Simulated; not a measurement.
## Effect of P = −2 GPa on B

The parent structure is B in a hypothetical α-Ga-type cell (space group Cmce, No. 64; a = 2.938 Å, b = 5.324 Å, c = 3.264 Å), not the semiconducting boron of B₁₂ icosahedra found at ambient pressure.

It is then changed as follows: hydrostatic tension (P = −2 GPa).

Level of theory: PBE/PAW, no SOC. k-mesh 13×13×10 (Γ-centred); smearing 0.05 eV (Fermi–Dirac).

```json
[
 {"quantity": "volume per atom", "base": "6.38 Å³", "changed": "6.43 Å³", "shift": "+0.05 Å³"},
 {"quantity": "density", "base": "2.81 g/cm³", "changed": "2.79 g/cm³", "shift": "-0.02 g/cm³"},
 {"quantity": "shortest interatomic distance", "base": "1.762 Å", "changed": "1.766 Å", "shift": "+0.004 Å"},
 {"quantity": "enthalpy H = E + PV relative to the base's energy", "base": "–", "changed": "-0.08 eV/atom", "shift": "–"},
 {"quantity": "band gap", "base": "zero", "changed": "zero", "shift": "–"}
]
```

Final structure:

```xyz
4
Lattice="1.4727 -2.6689 0.0000 1.4727 2.6689 0.0000 0.0000 0.0000 3.2725" Properties=species:S:1:pos:R:3 pbc="T T T"
B      1.4727     0.8322     1.9315
B      1.4727    -0.8322     1.3410
B      1.4727    -1.8367     2.9773
B      1.4727     1.8367     0.2952
```

No symmetry-breaking start was tried, so stability is untested.
